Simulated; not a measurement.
Given:

End structure of H2O on phosphorene, one in a 3x2 cell, started at the site 'top P':

```yaml
crystal:
  lattice:
    - [9.90718, 0.00000, 0.00000]
    - [0.00000, 9.26022, 0.00000]
    - [0.00000, 0.00000, 21.50000]
  atoms:
    - { symbol: P, position: [0.99934, 0.04432, 0.54908] }
    - { symbol: P, position: [0.99994, 0.54407, 0.54905] }
    - { symbol: P, position: [0.33356, 0.04453, 0.54892] }
    - { symbol: P, position: [0.33310, 0.54462, 0.54891] }
    - { symbol: P, position: [0.66670, 0.04495, 0.54922] }
    - { symbol: P, position: [0.66652, 0.54408, 0.54910] }
    - { symbol: P, position: [0.16664, 0.20486, 0.54810] }
    - { symbol: P, position: [0.16632, 0.70554, 0.54898] }
    - { symbol: P, position: [0.49995, 0.20589, 0.54894] }
    - { symbol: P, position: [0.50000, 0.70553, 0.54894] }
    - { symbol: P, position: [0.83306, 0.20656, 0.54902] }
    - { symbol: P, position: [0.83320, 0.70523, 0.54929] }
    - { symbol: P, position: [0.16652, 0.29494, 0.45106] }
    - { symbol: P, position: [0.16615, 0.79473, 0.45162] }
    - { symbol: P, position: [0.49988, 0.29456, 0.45151] }
    - { symbol: P, position: [0.50000, 0.79435, 0.45158] }
    - { symbol: P, position: [0.83315, 0.29372, 0.45132] }
    - { symbol: P, position: [0.83323, 0.79452, 0.45184] }
    - { symbol: P, position: [0.99944, 0.45548, 0.45156] }
    - { symbol: P, position: [0.99955, 0.95611, 0.45157] }
    - { symbol: P, position: [0.33336, 0.45589, 0.45151] }
    - { symbol: P, position: [0.33321, 0.95527, 0.45162] }
    - { symbol: P, position: [0.66675, 0.45537, 0.45158] }
    - { symbol: P, position: [0.66660, 0.95556, 0.45188] }
    - { symbol: O, position: [0.00501, 0.20906, 0.68891] }
    - { symbol: H, position: [0.06600, 0.26704, 0.66372] }
    - { symbol: H, position: [0.06150, 0.13161, 0.70460] }
```

Set-up: 27 atoms; mesh 2x2x1; 0.01 eV smearing; dipole correction on; 1 atoms held, the rest relaxed; no symmetry held; no spin, no spin-orbit, no U. At the end no host atom lies within bonding distance. In D3-corrected PBE this state lies 0.03 eV over the lowest of the starts that converged ('hollow P-P-P').

A negative adsorption energy means that the adsorbate is more stable on the surface than in its reference.

Give the highest filled level below the top vacuum level at the level PBE with D3(BJ) dispersion.

5.13 eV

Estimate the gap of the slab on its k-mesh that PBE with D3(BJ) dispersion returns for this input.

0.98 eV

Predict the adsorption energy against H2O(g) from PBE with D3(BJ) dispersion.

-3.9 kcal/mol

Give the change of the step from the bottom to the top vacuum level, against the clean slab at the level PBE with D3(BJ) dispersion.

0.067 eV
